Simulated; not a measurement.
Point defect Se vacancy + Se vacancy (second shell) in monolayer 1H MoSe2

Level of theory: PBE, PAW (plane waves to 420 eV). Set-up: 48-site cell; 3×3×1 Γ-centred k-points; start: the Se site; Se 3.34 Å away, along c; not converged in cell size; relaxed from one start, so a lower configuration may exist.

Neighbours after relaxation, in Å: of the emptied site: Mo 2.35, Mo 2.35, Mo 2.35; of the emptied site: Mo 2.35, Mo 2.35, Mo 2.35.

Formation energies E_f are those of the neutral cell. Chemical conditions: Mo-rich (Δμ(Se) = -1.02 eV; only phases computed here count, gases as isolated molecules at 0 K); Se-rich (Δμ(Se) = 0.00 eV; only phases computed here count, gases as isolated molecules at 0 K). Reference phases: Se: trigonal Se.

The name describes the start; the neighbours show where the atoms ended.

```tsv
charge	moment (μB)	point group	largest move off a lattice site (Å)	E_f, Mo-rich (eV)	E_f, Se-rich (eV)
0	not spin-polarised	D3h	0.27	2.95	5.00
```

Point groups are those of the whole cell at tolerances of 0.03 and 0.1 Å ("near" where only the looser one holds); none is given for unsettled states.

All states together cost around 50 core-minutes (rough).
